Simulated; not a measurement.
Impurities on the N site of metastable zinc-blende InN. PBE wrongly closes the band gap of InN. "Quenched" marks runs that began with a moment of 1 μB and lost it, with a level filled only in part; this needn't hold for an isolated donor. A dash marks formation energies that weren't determined.

Method: PBE, PAW (plane waves to 420 eV). Details: 64-site cell; 2×2×2 shifted k-points; no spin–orbit coupling.

```csv
impurity,neighbours in the neutral state (Å),moment (μB),E_f of the neutral state (eV; limit and bounding phases)
O,"In 2.26, In 2.26, In 2.26, In 2.26",quenched,–
Bi,"In 2.67, In 2.67, In 2.67, In 2.67",not spin-polarised,–
C,"In 2.18, In 2.18, In 2.19, In 2.19",1.0,–
P,"In 2.45, In 2.45, In 2.45, In 2.45",not spin-polarised,–
S,"In 2.51, In 2.51, In 2.51, In 2.51",quenched,–
Sb,"In 2.62, In 2.62, In 2.62, In 2.62",not spin-polarised,–
As,"In 2.50, In 2.50, In 2.50, In 2.50",not spin-polarised,–
```
